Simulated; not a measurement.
```
CELL_PARAMETERS angstrom
      4.60526     0.00000     0.00000
     -2.30263     3.98827     0.00000
      0.00000     0.00000    45.04881
ATOMIC_POSITIONS crystal
  Mg 0.00000 0.00000 0.99999
  Te 0.00000 0.00000 0.06260
  Mg 0.66667 0.33333 0.08319
  Te 0.66667 0.33333 0.14581
  Mg 0.33333 0.66667 0.16657
  Te 0.33333 0.66667 0.22918
  Mg 0.00000 0.00000 0.25003
  Te 0.00000 0.00000 0.31263
  Mg 0.33333 0.66667 0.33332
  Te 0.33333 0.66667 0.39593
  Mg 0.00000 0.00000 0.41652
  Te 0.00000 0.00000 0.47915
  Mg 0.66667 0.33333 0.49990
  Te 0.66667 0.33333 0.56252
  Mg 0.33333 0.66667 0.58336
  Te 0.33333 0.66667 0.64597
  Mg 0.66667 0.33333 0.66665
  Te 0.66667 0.33333 0.72927
  Mg 0.33333 0.66667 0.74986
  Te 0.33333 0.66667 0.81248
  Mg 0.00000 0.00000 0.83324
  Te 0.00000 0.00000 0.89585
  Mg 0.66667 0.33333 0.91670
  Te 0.66667 0.33333 0.97930
```

Level of theory: PBE (plane waves to 420 eV, PAW). Spin–orbit coupling is left out; with elements this heavy it can move edges by tenths of an eV. Its k-point mesh 9×9×1, Fermi–Dirac width 0.01 eV.

Question: Which polytype is this, and how does it compare with the cubic form?

Answer: MgTe 12R (hcch), stacking ACBABACBCBAC, hexagonality 50 %, space group R3m (a stacking that need not occur in nature); -0.5 meV/atom against 3C, layer spacing over a = 0.8152 (ideal 0.8165), PBE gap 2.35 eV.
